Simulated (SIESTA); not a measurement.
**SIESTA run on Li2O (I4mm, 3 atoms in the cell): self-consistent single point**

Method: LDA PW92, numerical atomic orbitals DZP, PseudoDojo LDA standard norm-conserving potentials (rewritten from UPF to PSML) in SIESTA.

Input as run:

```
# files in the folder: Li.psml O.psml (PseudoDojo LDA standard)
SystemName  Li2O
SystemLabel Li2O

NumberOfAtoms                3
NumberOfSpecies              2
%block ChemicalSpeciesLabel
  1 3 Li
  2 8 O
%endblock ChemicalSpeciesLabel
LatticeConstant              1.0 Ang
%block LatticeVectors
     0.000000000    2.298450000    2.298450000
     2.298450000    0.000000000    2.298450000
     2.298450000    2.298450000    0.000000000
%endblock LatticeVectors
AtomicCoordinatesFormat      Bohr
%block AtomicCoordinatesAndAtomicSpecies
     2.171720506    2.171720506    2.171720506  1
     6.515161517    6.515161517    6.515161517  1
     0.000000000    0.000000000    0.094487216  2
%endblock AtomicCoordinatesAndAtomicSpecies

XC.functional                LDA
XC.authors                   PW92
PAO.BasisSize                DZP
PAO.EnergyShift              0.005 Ry
PAO.Polarization.NonPerturbative true
MeshCutoff                   300 Ry
%block kgrid.MonkhorstPack
    6   0   0  0.0
    0   6   0  0.0
    0   0   6  0.0
%endblock kgrid.MonkhorstPack
OccupationFunction           FD
ElectronicTemperature        232.09 K

MaxSCFIterations             150
SCF.Mixer.Method             Pulay
SCF.Mixer.Weight             0.1
SCF.Mixer.History            8
SCF.DM.Tolerance             1.0E-05
Diag.ParallelOverK           true
WriteForces                  true
```

Log, with long lists cut:

```
reinit: Reading from file input.fdf

reinit: System Name: Li2O
reinit: System Label: Li2O

coor:   Atomic-coordinates input format  =     Cartesian coordinates
coor:                                            (in Bohr units)

siesta: Atomic coordinates (Bohr) and species
siesta:      2.17172   2.17172   2.17172  1        1
siesta:      6.51516   6.51516   6.51516  1        2
siesta:      0.00000   0.00000   0.09449  2        3

siesta: System type = bulk

initatomlists: Number of atoms, orbitals, and projectors:      3    25    29

siesta: ******************** Simulation parameters ****************************
redata: Spin configuration                          = none
redata: Time-Reversal Symmetry                      = T
redata: Number of Atomic Species                    =        2
redata: Mesh Cutoff                                 =   300.0000 Ry
redata: Net charge of the system                    =     0.0000 |e|
redata: Min. number of SCF Iter                     =        0
redata: Max. number of SCF Iter                     =      150
redata: SCF convergence failure will abort job
redata: SCF mix quantity                            = Hamiltonian
redata: Mix DM or H after convergence               =   F
redata: Recompute H after scf cycle                 =   F
redata: Mix DM in first SCF step                    =   T
redata: No kicks to SCF
redata: DM Mixing Weight for Kicks                  =     0.5000
redata: Require Harris convergence for SCF          =   F
redata: Harris energy tolerance for SCF             =     0.000100 eV
redata: Require DM convergence for SCF              =   T
redata: DM tolerance for SCF                        =     0.000010
redata: Require EDM convergence for SCF             =   F
redata: EDM tolerance for SCF                       =     0.001000 eV
redata: Require H convergence for SCF               =   T
redata: Hamiltonian tolerance for SCF               =     0.001000 eV
redata: Require (free) Energy convergence for SCF   =   F
redata: (free) Energy tolerance for SCF             =     0.000100 eV
redata: Using DFT-D3 dispersion                     =   F
redata: Using Saved Data (generic)                  =   F
redata: Method of Calculation                       = Diagonalization
redata: Electronic Temperature                      =   232.0900 K
redata: Number of TDED substeps                     =        3
redata: Dynamics option                             = Single-point calculation
redata: Save all siesta data in one NC              =   F
redata: ***********************************************************************

%block SCF.Mixers
  Pulay
%endblock SCF.Mixers

%block SCF.Mixer.Pulay
  # Mixing method
  method pulay
  variant stable

  # Mixing options
  weight 0.1000
  weight.linear 0.1000
  history 8
%endblock SCF.Mixer.Pulay

DM_history_depth set to one: no extrapolation allowed by default for geometry relaxation
Size of DM history Fstack: 1
Total number of electrons:    12.000000
Total ionic charge:    12.000000

* ProcessorY, Blocksize:    1  26

* Orbital distribution balance (max,min):    25    25

k-point displ. along   1 input, could be:     0.00    0.50
k-point displ. along   2 input, could be:     0.00    0.50
k-point displ. along   3 input, could be:     0.00    0.50
 Kpoints in:          144 . Kpoints trimmed:          132

siesta: k-grid: Number of k-points = 132
siesta: k-points from Monkhorst-Pack grid
siesta: k-cutoff (effective) =     9.751 Ang
siesta: k-point supercell and displacements
siesta: k-grid:     6     0     0      0.000
siesta: k-grid:     0     6     0      0.000
siesta: k-grid:     0     0     6      0.000

diag: Algorithm                                     = D&C
diag: Parallel over k                               =   F
diag: Use parallel 2D distribution                  =   F
diag: Parallel block-size                           = 26
diag: Parallel distribution                         =     1 x     1
diag: Used triangular part                          = Lower
diag: Absolute tolerance                            =  0.100E-15
diag: Orthogonalization factor                      =  0.100E-05
diag: Memory factor                                 =  1.0000

superc: Internal auxiliary supercell:    11 x    11 x    11  =    1331
superc: Number of atoms, orbitals, and projectors:   3993  33275  38599

                        Single-point calculation

superc: Internal auxiliary supercell:    11 x    11 x    11  =    1331
superc: Number of atoms, orbitals, and projectors:   3993  33275  38599

outcell: Unit cell vectors (Ang):
        0.000000    2.298450    2.298450
        2.298450    0.000000    2.298450
        2.298450    2.298450    0.000000

outcell: Cell vector modules (Ang)   :    3.250499    3.250499    3.250499
outcell: Cell angles (23,13,12) (deg):     60.0000     60.0000     60.0000
outcell: Cell volume (Ang**3)        :     24.2848
new_DM -- step:     1
Initializing Density Matrix...

Attempting to read DM from file... Failed...
DM filled with atomic data:

InitMesh: MESH = 30 x 30 x 30 = 27000
InitMesh: Mesh cutoff (required, used) =   300.000   353.131 Ry

stepf: Fermi-Dirac step function

        iscf     Eharris(eV)        E_KS(eV)     FreeEng(eV)     dDmax    Ef(eV) dHmax(eV)
   scf:    1     -823.159005     -838.144836     -838.144836  0.626044-10.140937  8.146848
   scf:    2     -839.710153     -838.975929     -838.975929  0.060334-10.279722  5.740500
   scf:    3     -839.962937     -839.796960     -839.796960  0.133464-10.646503  0.371036
   scf:    4     -839.795498     -839.796237     -839.796237  0.000979-10.645615  0.399327
   scf:    5     -839.809036     -839.804082     -839.804082  0.055605-10.846456  0.071049
   scf:    6     -839.804049     -839.804066     -839.804066  0.003682-10.838372  0.082508
mix: Pulay -- inversion failed, > SVD [rank/size] 4 / 5
   scf:    7     -839.804297     -839.804248     -839.804248  0.002044-10.835303  0.002156
mix: Pulay -- inversion failed, > SVD [rank/size] 4 / 6
   scf:    8     -839.804248     -839.804248     -839.804248  0.000029-10.835240  0.001859
mix: Pulay -- inversion failed, > SVD [rank/size] 4 / 7
   scf:    9     -839.804248     -839.804248     -839.804248  0.000027-10.835181  0.001787
mix: Pulay -- inversion failed, > SVD [rank/size] 3 / 7
   scf:   10     -839.804248     -839.804248     -839.804248  0.000076-10.835199  0.000588
mix: Pulay -- inversion failed, > SVD [rank/size] 4 / 7
   scf:   11     -839.804248     -839.804248     -839.804248  0.000203-10.834828  0.000121
mix: Pulay -- inversion failed, > SVD [rank/size] 4 / 7
   scf:   12     -839.804248     -839.804248     -839.804248  0.000006-10.834830  0.000051

SCF Convergence by DM+H criterion
max |DM_out - DM_in|         :     0.0000060039
max |H_out - H_in|      (eV) :     0.0000512665
SCF cycle converged after 12 iterations

Using DM_out to compute the final energy and forces

siesta: E_KS(eV) =             -839.8042

siesta: E_KS - E_eggbox =      -839.8042

siesta: Atomic forces (eV/Ang):
     1   -0.000000   -0.000000    0.139820
     2   -0.000000   -0.000000    0.139820
     3   -0.000000   -0.000000   -0.280642
   Tot   -0.000000   -0.000000   -0.001002
   Max    0.280642
   Res    0.114435    sqrt( Sum f_i^2 / 3N )
   Max    0.280642    constrained

Stress tensor Voigt[x,y,z,yz,xz,xy] (kbar):       38.40       38.40       39.59       -0.00       -0.00       -0.00
(Free)E + p*V (eV/cell)     -840.3923
Target enthalpy (eV/cell)     -839.8042

siesta: Program's energy decomposition (eV):
siesta: Ebs     =      -374.115182
siesta: Eions   =      1016.706685
siesta: Ena     =       111.161035
siesta: Ekin    =       586.941052
siesta: Enl     =      -318.773640
siesta: Eso     =         0.000000
siesta: Edftu   =         0.000000
siesta: DEna    =        -1.277869
siesta: DUscf   =         0.646686
siesta: DUext   =         0.000000
siesta: Ex      =      -180.975797
siesta: Ec      =       -20.819029
siesta: Exc     =      -201.794826
siesta: Eharris =      -839.804248
siesta: Etot    =      -839.804248
siesta: FreeEng =      -839.804248

siesta: Atomic forces (eV/Ang):
siesta:      1   -0.000000   -0.000000    0.139820
siesta:      2   -0.000000   -0.000000    0.139820
siesta:      3   -0.000000   -0.000000   -0.280642
siesta: ----------------------------------------
siesta:    Tot   -0.000000   -0.000000   -0.001002

siesta: Stress tensor (static) (eV/Ang**3):
siesta:     0.023970   -0.000000   -0.000000
siesta:    -0.000000    0.023970   -0.000000
siesta:    -0.000000   -0.000000    0.024708

siesta: Cell volume =         24.284836 Ang**3

siesta: Pressure (static):
siesta:                Solid            Molecule  Units
siesta:          -0.00026375         -0.00035797  Ry/Bohr**3
siesta:          -0.02421604         -0.03286696  eV/Ang**3
siesta:         -38.79837851        -52.65866947  kBar
```

The run converged in 12 iterations.

The starting cell has typed, rounded lattice constants, without a prior relaxation at this level. Its lattice was rescaled by up to half a per cent. One atom was moved a little off its site on purpose. Values carry the incompleteness of an atom-centred basis. With a pressure of about -4 GPa the cell is away from its equilibrium volume at this level.

Cost on one core of a shared machine: roughly 40 s.
